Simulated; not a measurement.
**GaN with two functionals, holes 7.0×10^21 cm⁻³**

The reference is GaN in the wurtzite structure (space group P6_3mc, No. 186; a = 3.219 Å, c = 5.244 Å).

(Cell as relaxed with PBE.)

Levels (PAW, earlier PAW set): PBE (420 eV, without spin-orbit coupling); PBEsol (420 eV, no SOC).

Each level relaxes its own structure.

```
base                      PBE    PBEsol
-------------------  --------  --------
volume per atom      11.76 Å³  11.37 Å³
lattice parameter a   3.219 Å   3.183 Å
band gap              1.71 eV   1.88 eV
```

It is then changed as follows: holes 7.0×10^21 cm⁻³, on a uniform background at fixed cell.

| quantity | PBE | PBEsol |
|---|---|---|
| gap between the host's bands | 1.88 eV | [?] |
| Fermi level relative to the doped band's edge (positive inside the band; to 0.05 eV) | +0.45 eV | [?] |
| gap character | direct at Γ | [?] |
| shift of the gap caused by the change | +0.17 eV | [?] |

Task: Given the PBE results, estimate those of PBEsol.

Result: 
- gap between the host's bands, PBEsol: 2.04 eV
- Fermi level relative to the doped band's edge (positive inside the band; to 0.05 eV), PBEsol: +0.45 eV
- gap character, PBEsol: direct at Γ
- shift of the gap caused by the change, PBEsol: +0.16 eV

PBE's gap between the host's bands lies 0.16 eV below PBEsol's; the two agree on the Fermi level from band edge and gap character. Neither level is exact; PBEsol is the comparison here, not a measurement.

Charged cell with a jellium background: band edges are those of the host's band count, energies are not comparable with the neutral cell, and many-body gap narrowing is missing. No phonon test of stability was made.
